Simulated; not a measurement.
## GaN: carrier doping

The parent structure is GaN (space group Pnma, No. 62; a = 6.065 Å, b = 3.295 Å, c = 5.409 Å).

Carriers are added at fixed cell with a uniform background; the Fermi–Dirac width is that of 300 K.

Level of theory: PBE (plane waves to 420 eV, PAW, no spin-orbit coupling).

Candidates:
(a) electrons 5.0×10^21 cm⁻³
(b) electrons 7.0×10^21 cm⁻³
(c) holes 7.0×10^21 cm⁻³
(d) electrons 2.0×10^21 cm⁻³

Notes on the quantities. Fermi level from band edge: Fermi level relative to the doped band's edge (positive inside the band; to 0.05 eV).

Task: Order them by Fermi level from band edge, highest first.

Result: (b) electrons 7.0×10^21 cm⁻³ (+2.35 eV), (a) electrons 5.0×10^21 cm⁻³ (+2.15 eV), (d) electrons 2.0×10^21 cm⁻³ (+1.60 eV), (c) holes 7.0×10^21 cm⁻³ (+0.40 eV)

Carriers are added with a uniform compensating background; total energy and stress of such cells depend on the potential's zero and are not compared. Relaxations can't break the symmetry they start with, and stability was not tested. This is not the ambient-pressure structure of GaN.

The program is a first-principles code.
